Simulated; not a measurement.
Reference: PbI₂ (P-3m1), PBEsol+D3BJ with spin-orbit coupling, rigid bands (plane waves, PAW); axes and stresses refer to this cell.

```
PbI2
1.0
    4.43869     0.00000     0.00000
   -2.21934     3.84401     0.00000
    0.00000     0.00000     6.74127
Pb I
1 2
Direct
  0.00000   0.00000   0.00000
  0.66667   0.33333   0.71971
  0.33333   0.66667   0.28029
```

The Seebeck coefficient, p-type 1e19 cm⁻³ is 179 μV/K and the electron conductivity mass comes out as 0.26 mₑ. The Seebeck coefficient, n-type 1e19 cm⁻³ is -163 μV/K.

Q: Change: functional PBE, with D3BJ kept, cell relaxed with it. What happens to Seebeck coefficient, p-type 1e19 cm⁻³, electron conductivity mass, Seebeck coefficient, n-type 1e19 cm⁻³?

A: Seebeck coefficient, p-type 1e19 cm⁻³ grows to 260 μV/K; electron conductivity mass rises to 0.34 mₑ; Seebeck coefficient, n-type 1e19 cm⁻³ goes up in size to -193 μV/K.

Masses are for dilute carriers at 300 K, harmonic means over directions unless an axis is named. Seebeck coefficients are for the stated density at 300 K, with one relaxation time for all states and whether or not that doping can be reached. 

PBEsol with a dispersion correction tends to overbind, so the cell can be several per cent short, in bad cases over ten, which usually narrows a gap: PbI2 (P-3m1).
